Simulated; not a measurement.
silicon: the defect Si vacancy + 3 H

Level of theory: PBE, PAW (plane waves to 420 eV). The supercell holds 64 host sites (2×2×2 repeats of the unit cell), with a 2×2×2 shifted k-point sampling for the final energies. Sites at the start: the Si site; 3 H on the vacancy's neighbours. Finite-size correction: monopole term and site-potential alignment. Dielectric constants: PBE linear response of the host. Host gap at this level: 0.61 eV. These values are not converged in cell size to better than tenths of an eV. Levels are measured in PBE's own, too narrow, gap. Spin–orbit coupling is left out. Each state is the lowest found from its start.

Formation energies E_f are given with the Fermi level at the valence-band maximum. Chemical conditions: host crystal and elements as references (Δμ(Si) = 0.00 eV, Δμ(H) = 0.00 eV; H taken from its element, since no compound that bounds it was computed at this level; only phases computed here count, gases as isolated molecules at 0 K). Reference phases: H: H2 molecule in a box, Si: silicon.

```
charge         moment (μB)  point group  largest move off a lattice site (Å)  image correction with alignment (eV)  E_f, host crystal and elements as references (eV)  above the lowest spin state (eV)
------  ------------------  -----------  -----------------------------------  ------------------------------------  -------------------------------------------------  --------------------------------
+1†                    0.0            –                                 0.39                                 -0.02                                                  –                              0.00
+1†     not spin-polarised            –                                 0.39                                 -0.02                                                  –                              0.00
0                      1.0          C3v                                 0.16                                  0.00                                               1.87                              0.00
−1      not spin-polarised     near C3v                                 0.23                                  0.25                                               2.38                              0.00
```

† Not settled in this cell, so no level is given: charge +1: level within 0.1 eV of a band edge or past it.

Point groups are those of the whole cell at tolerances of 0.03 and 0.1 Å ("near" where only the looser one holds); none is given for unsettled states.

Starting moments that weren't kept: charge +1 began with 2 μB and ended with 0.0.

Transition levels above the valence-band maximum: ε(0/−1) = 0.51 eV. On the lower envelope of the bound states, inside the gap: (0/−1) at 0.51 eV.
